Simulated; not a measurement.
Stackings of WSe2 on TaS2

Shifts are of the upper layer in fractions of its own cell; each row is held in its registry by symmetry or ends near it. The vacuum step is the top level less the bottom one. Sheets (TaS2 trigonal-prismatic (1H); WSe2 trigonal-prismatic (1H); layers strained to one cell).

The numbers are results of PBE+D3(BJ) (plane waves to 420 eV, PAW), not measurements. Scalar-relativistic, without spin–orbit coupling; the runs are not spin-polarised; with elements this heavy it can move edges by tenths of an eV. A dipole correction is on.

```
registry and contact                                                      space group  spacing (Å)  energy over the lowest (meV/Å²)  vacuum step (eV)
------------------------------------------------------------------------  -----------  -----------  -------------------------------  ----------------
antiparallel, no shift; facing atoms over hollows or bridges                     P3m1         2.95                              1.4             -0.79
antiparallel, shifted by (1/3,2/3); facing Se atop S                             P3m1         3.45                             11.4             -0.84
antiparallel, shifted by (2/3,1/3); facing atoms over hollows or bridges         P3m1         2.88                              1.3             -0.85
parallel, no shift; facing Se atop S                                             P3m1         3.47                             11.9             -0.84
parallel, shifted by (1/3,2/3); facing atoms over hollows or bridges             P3m1         2.88                              0.0             -0.82
parallel, shifted by (2/3,1/3); facing atoms over hollows or bridges             P3m1         2.93                              1.4             -0.80
```
